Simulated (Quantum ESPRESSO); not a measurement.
## Input and output of a self-consistent single point for Zr6Al16Ir7 (Fm-3m, 29 atoms in the cell) (Quantum ESPRESSO)

Method: PBEsol, PseudoDojo standard norm-conserving (PBESOL) pseudopotentials (plane waves; Quantum ESPRESSO).

The input file:

```fortran
&control
    calculation = 'scf'
    prefix = 'run'
    outdir = './tmp/'
    pseudo_dir = './'
    tprnfor = .true.
    tstress = .true.
/
&system
    ibrav = 0
    nat = 29
    ntyp = 3
    ecutwfc = 70
    occupations = 'smearing'
    smearing = 'fd'
    degauss = 0.0099958
/
&electrons
    conv_thr = 1.0d-9
    mixing_beta = 0.5
/
ATOMIC_SPECIES
Zr    91.2240  Zr.upf
Al    26.9815  Al.upf
Ir   192.2170  Ir.upf
ATOMIC_POSITIONS angstrom
Zr    6.1441050000    6.1441050000    2.3304590265
Zr    6.1441050000    6.1441050000    9.9577509735
Zr    2.3304590265    6.1441050000    6.1441050000
Zr    9.9577509735    6.1441050000    6.1441050000
Zr    6.1441050000    2.3304590265    6.1441050000
Zr    6.1441050000    9.9577509735    6.1441050000
Al    7.6156181475    7.6156181475    4.6725918525
Al    4.6725918525    4.6725918525    7.6156181475
Al    4.6725918525    7.6156181475    4.6725918525
Al    7.6156181475    4.6725918525    7.6156181475
Al    4.6725918525    4.6725918525    4.6725918525
Al    7.6156181475    7.6156181475    7.6156181475
Al    7.6156181475    4.6725918525    4.6725918525
Al    4.6725918525    7.6156181475    7.6156181475
Al    4.1387920101    4.1387920101    2.0053129899
Al    8.1494179899    8.1494179899   10.2828970101
Al    8.1494179899   10.2828970101    8.1494179899
Al    4.1387920101    2.0053129899    4.1387920101
Al    2.0053129899    2.0053129899    2.0053129899
Al   10.2828970101   10.2828970101   10.2828970101
Al   10.2828970101    8.1494179899    8.1494179899
Al    2.0053129899    4.1387920101    4.1387920101
Ir    6.1441050000    6.1441050000    6.1441050000
Ir    3.0720525000    3.0720525000    6.1441050000
Ir    3.0720525000    3.0720525000    0.0000000000
Ir    6.1441050000    3.0720525000    3.0720525000
Ir    0.0000000000    3.0720525000    3.0720525000
Ir    3.0720525000    6.1441050000    3.0720525000
Ir    3.0720525000    0.0000000000    3.0720525000
K_POINTS automatic
3 3 3  0 0 0
CELL_PARAMETERS bohr
   0.0000000000    11.6106757309    11.6106757309
  11.6106757309     0.0000000000    11.6106757309
  11.6106757309    11.6106757309     0.0000000000
```

Output (repeated stretches shortened):

```
     Message from routine setup:
     using ibrav=0 with symmetry is DISCOURAGED, use correct ibrav instead
     G-vector sticks info
     --------------------
     sticks:   dense  smooth     PW     G-vecs:    dense   smooth      PW
     Sum        5197    5197   1381               247649   247649   33823

     bravais-lattice index     =            0
     lattice parameter (alat)  =      16.4200  a.u.
     unit-cell volume          =    3130.4191 (a.u.)^3
     number of atoms/cell      =           29
     number of atomic types    =            3
     number of electrons       =       239.00
     number of Kohn-Sham states=          144
     kinetic-energy cutoff     =      70.0000  Ry
     charge density cutoff     =     280.0000  Ry
     scf convergence threshold =      1.0E-09
     mixing beta               =       0.5000
     number of iterations used =            8  plain     mixing
     Exchange-correlation= PBESOL
                           (   1   4  10   8   0   0   0)

     crystal axes: (cart. coord. in units of alat)
               a(1) = (   0.000000   0.707107   0.707107 )
               a(2) = (   0.707107   0.000000   0.707107 )
               a(3) = (   0.707107   0.707107   0.000000 )

     reciprocal axes: (cart. coord. in units 2 pi/alat)
               b(1) = ( -0.707107  0.707107  0.707107 )
               b(2) = (  0.707107 -0.707107  0.707107 )
               b(3) = (  0.707107  0.707107 -0.707107 )

     ./Zr.upf
     Pseudo is Norm-conserving + core correction, Zval = 12.0
     Using radial grid of 1604 points,  6 beta functions with:

     ./Al.upf
     Pseudo is Norm-conserving + core correction, Zval =  3.0
     Using radial grid of 1876 points,  6 beta functions with:

     ./Ir.upf
     Pseudo is Norm-conserving + core correction, Zval = 17.0
     Using radial grid of 1304 points,  8 beta functions with:

     atomic species   valence    mass     pseudopotential
     Zr               12.00    91.22400     Zr( 1.00)
     Al                3.00    26.98150     Al( 1.00)
     Ir               17.00   192.21700     Ir( 1.00)

     48 Sym. Ops., with inversion, found

   Cartesian axes

     site n.     atom                  positions (alat units)
         1        Zr     tau(   1) = (   0.7071068   0.7071068   0.2682056  )
         2        Zr     tau(   2) = (   0.7071068   0.7071068   1.1460080  )
         3        Zr     tau(   3) = (   0.2682056   0.7071068   0.7071068  )
         4        Zr     tau(   4) = (   1.1460080   0.7071068   0.7071068  )
         5        Zr     tau(   5) = (   0.7071068   0.2682056   0.7071068  )
         6        Zr     tau(   6) = (   0.7071068   1.1460080   0.7071068  )
   [... 18 lines left out ...]
        25        Ir     tau(  25) = (   0.3535534   0.3535534   0.0000000  )
        26        Ir     tau(  26) = (   0.7071068   0.3535534   0.3535534  )
        27        Ir     tau(  27) = (   0.0000000   0.3535534   0.3535534  )
        28        Ir     tau(  28) = (   0.3535534   0.7071068   0.3535534  )
        29        Ir     tau(  29) = (   0.3535534   0.0000000   0.3535534  )

     number of k points=     4  Fermi-Dirac smearing, width (Ry)=  0.0100
                       cart. coord. in units 2pi/alat
        k(    1) = (   0.0000000   0.0000000   0.0000000), wk =   0.0740741
        k(    2) = (   0.2357023   0.2357023  -0.2357023), wk =   0.5925926
        k(    3) = (   0.4714045   0.0000000   0.0000000), wk =   0.4444444
        k(    4) = (  -0.0000000  -0.4714045   0.4714045), wk =   0.8888889

     Dense  grid:   247649 G-vectors     FFT dimensions: (  90,  90,  90)

     Initial potential from superposition of free atoms

     starting charge     238.9486, renormalised to     239.0000

     Self-consistent Calculation

     iteration #  1     ecut=    70.00 Ry     beta= 0.50
     Davidson diagonalization with overlap
     ethr =  1.00E-02,  avg # of iterations =  3.2

     Threshold (ethr) on eigenvalues was too large:
     Diagonalizing with lowered threshold

     Davidson diagonalization with overlap
     ethr =  4.22E-04,  avg # of iterations =  6.0

     total energy              =   -2291.11579284 Ry
     estimated scf accuracy    <       1.03406406 Ry

     iteration #  2     ecut=    70.00 Ry     beta= 0.50
     Davidson diagonalization with overlap
     ethr =  4.33E-04,  avg # of iterations =  3.5

     total energy              =   -2291.11529528 Ry
     estimated scf accuracy    <       1.30843355 Ry

     iteration #  3     ecut=    70.00 Ry     beta= 0.50
     Davidson diagonalization with overlap
     ethr =  4.33E-04,  avg # of iterations =  2.8

     total energy              =   -2291.29605333 Ry
     estimated scf accuracy    <       0.59471524 Ry

   [... 8 blocks of this kind left out ...]

     iteration # 12     ecut=    70.00 Ry     beta= 0.50
     Davidson diagonalization with overlap
     ethr =  8.22E-11,  avg # of iterations =  2.2

     total energy              =   -2291.38735816 Ry
     estimated scf accuracy    <          4.0E-09 Ry

     iteration # 13     ecut=    70.00 Ry     beta= 0.50
     Davidson diagonalization with overlap
     ethr =  1.67E-12,  avg # of iterations =  5.2

     End of self-consistent calculation

          k = 0.0000 0.0000 0.0000 ( 30923 PWs)   bands (ev):

   -78.1285 -78.1285 -78.1285 -78.1285 -78.1285 -78.1285 -78.0818 -35.0368
   -35.0351 -35.0351 -35.0351 -35.0342 -35.0342 -34.9059 -34.9059 -34.9059
   -34.8878 -34.8878 -34.8878 -34.8834 -34.8834 -34.8834 -34.8726 -34.8726
   [... 15 lines left out ...]

          k = 0.2357 0.2357-0.2357 ( 30960 PWs)   bands (ev):

   -78.1285 -78.1285 -78.1285 -78.1285 -78.1285 -78.1285 -78.0818 -35.0364
   -35.0355 -35.0349 -35.0349 -35.0344 -35.0344 -34.9059 -34.9059 -34.9058
   -34.8870 -34.8866 -34.8866 -34.8840 -34.8840 -34.8834 -34.8744 -34.8720
   [... 15 lines left out ...]

   [... 2 blocks of this kind left out ...]

     the Fermi energy is    13.8475 ev

!    total energy              =   -2291.38735816 Ry
     estimated scf accuracy    <          9.1E-11 Ry
     smearing contrib. (-TS)   =      -0.07629058 Ry
     internal energy E=F+TS    =   -2291.31106758 Ry

     The total energy is F=E-TS. E is the sum of the following terms:
     one-electron contribution =    -811.90454121 Ry
     hartree contribution      =     507.87778993 Ry
     xc contribution           =    -456.15391390 Ry
     ewald contribution        =   -1531.13040240 Ry

     convergence has been achieved in  13 iterations

     Forces acting on atoms (cartesian axes, Ry/au):

     atom    1 type  1   force =     0.00000000   -0.00000000    0.00383432
     atom    2 type  1   force =    -0.00000000    0.00000000   -0.00383432
     atom    3 type  1   force =     0.00383432    0.00000000    0.00000000
     atom    4 type  1   force =    -0.00383432    0.00000000   -0.00000000
     atom    5 type  1   force =     0.00000000    0.00383432    0.00000000
     atom    6 type  1   force =     0.00000000   -0.00383432    0.00000000
   [... 18 lines left out ...]
     atom   25 type  3   force =    -0.00000000    0.00000000   -0.00000000
     atom   26 type  3   force =     0.00000000    0.00000000   -0.00000000
     atom   27 type  3   force =     0.00000000   -0.00000000    0.00000000
     atom   28 type  3   force =    -0.00000000   -0.00000000   -0.00000000
     atom   29 type  3   force =     0.00000000   -0.00000000   -0.00000000

     Total force =     0.011507     Total SCF correction =     0.000004

          total   stress  (Ry/bohr**3)                   (kbar)     P=      -15.91
  -0.00010813  -0.00000000  -0.00000000          -15.91       -0.00       -0.00
  -0.00000000  -0.00010813  -0.00000000           -0.00      -15.91       -0.00
  -0.00000000  -0.00000000  -0.00010813           -0.00       -0.00      -15.91

   JOB DONE.
```

The run converged in 13 iterations.

The starting cell comes from a database of computed structures (which also holds hypothetical and non-ambient phases and stackings), without a prior relaxation at this level. Spin polarisation is off.

Cost on one core of a shared machine: roughly 20 min.
